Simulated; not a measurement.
Worked example: dielectric-response calculation of BeO (P6_3mc, 4 atoms in the cell).

Level of theory: PBE (plane waves, PAW).

```
BeO
1.0
    1.34595    -2.33125     0.00000
    1.34595     2.33125     0.00000
    0.00000     0.00000     4.36686
Be O
2 2
Direct
  0.66667   0.33333   0.50000
  0.33333   0.66667   0.00000
  0.66667   0.33333   0.87800
  0.33333   0.66667   0.37800
```

Reference input (self-consistent single point, DFT, PBE, plane waves, default PAW files): basis.ecutwfc = 420 eV; kpoints.mp_grid.grid = 10 10 6; hamiltonian.xc = pbe; hamiltonian.pseudopotentials = {kind: paw} (the program's default PAW files); scf.occupations.method = fermi_dirac; scf.occupations.width = 0.05 eV. This run's input differs from it in these lines:

Input:
```diff
@@ -14,3 +14,3 @@
 kpoints:
-  mp_grid: { grid: [10, 10, 6] }
+  mp_grid: { grid: [13, 13, 7] }
 hamiltonian:
@@ -19,7 +19,4 @@
 scf:
-  occupations: { method: fermi_dirac, width: 0.05 eV }
-output:
-  forces: true
-  eigenvalues: true
-  stress: true
+  occupations: { method: fixed }
+dielectric: {}
```

Output (repeated stretches shortened):

```
SCF iter   1: F=—  HF=-1326.397954 eV  |F-HF|=—  |Δ(HF+E_count)|=         —  Δρ=6.90e-4  dr2=1.34e-5  ethr=1.77e-3  ⟨swp⟩=5.3  Hψ=22109  notcnv=0  defer=641
all-band conjugate gradients solve this SCF's bands
preconditioner: auto → none
SCF iter   2: F=—  HF=-1326.398350 eV  |F-HF|=—  |Δ(HF+E_count)|=   3.96e-4  Δρ=3.84e-4  dr2=9.39e-6  ethr=8.37e-8  ⟨swp⟩=2.6  Hψ=10330  notcnv=0  defer=644
SCF iter   3: F=—  HF=-1326.398370 eV  |F-HF|=—  |Δ(HF+E_count)|=   1.99e-5  Δρ=4.37e-4  dr2=3.58e-5  ethr=5.87e-8  ⟨swp⟩=2.0  Hψ=7083  notcnv=0  defer=643
SCF iter   4: F=—  HF=-1326.398359 eV  |F-HF|=—  |Δ(HF+E_count)|=   1.06e-5  Δρ=9.38e-5  dr2=1.66e-6  ethr=5.87e-8  ⟨swp⟩=2.0  Hψ=6264  notcnv=0
SCF iter   5: F=—  HF=-1326.398358 eV  |F-HF|=—  |Δ(HF+E_count)|=   8.59e-7  Δρ=9.86e-6  dr2=1.55e-8  ethr=1.04e-8  ⟨swp⟩=2.1  Hψ=5663  notcnv=0
SCF iter   6: F=-1326.398358 eV  HF=-1326.398358 eV  |F-HF|=2.96e-11  |Δ(HF+E_count)|=   7.22e-9  Δρ=3.25e-7  dr2=1.19e-11  ethr=1.00e-12  ⟨swp⟩=2.9  Hψ=16903  notcnv=0
SCF 1 converged in 6 iterations: F = -1326.398358 eV  dr2 = 1.19e-11
DFPT response loops at Γ: preconditioner auto → none (the input reference at scf.mixing.eps_inf says where Resta's filter doesn't serve); β = 0.50 …
Free energy (F): -1326.398358 eV
Internal energy: -1326.398358 eV  (E = F + TS)
E sigma→0 (E₀):  -1326.398358 eV
Fermi energy:    6.027653 eV
--- Dielectric response (ions clamped): 2 representative field directions + reference, on 322 of 1183 k-points (Σ response iterations 13) ---
  k mesh reduced under 2 symmetry operations, with k and −k counted as one. Each operation leaves every solved perturbation unchanged …
  ε∞ (high-frequency dielectric tensor):
        3.072101     0.000000     0.000000
   [... lines left out ...]
         0.00000   -1.79190    0.00000
         0.00000    0.00000   -1.85296
    site 3:
        -1.79190    0.00000    0.00000
         0.00000   -1.79190   -0.00000
         0.00000   -0.00000   -1.85296
  Z* charge neutrality: 3.465e-5 e pre-enforcement
  k-mesh period / interband length: 30.6 Å / 1.12 Å = 27.25 at k = (0.0000, 0.0000, 0.0000), direct gap 7.688 eV — 14 or more, which is no proof of convergence
```

The run converged in 6 iterations. 

Summary of the result:
```
Item                                                                                                                  Result
----------------------------------------------------------------------------------------  ----------------------------------
Free energy E − TS (on the zero of these files)                                                                -1326.3984 eV
Top of the valence band (on the code's own zero)                                                                     6.03 eV
Gap on the k-point mesh                                                                                              7.69 eV
ε∞ at this k-point mesh, which may be far from converged in small-gap cells (xx, yy, zz)                    3.07, 3.07, 3.14
Born charges at this mesh (mean of the diagonal, e)                                       Be 1.81, Be 1.81, O -1.81, O -1.81
```

The starting cell has typed, rounded lattice constants, without a prior relaxation at this level. Its lattice was rescaled by up to half a per cent.

Cost on one core of a shared machine: roughly 40 s.
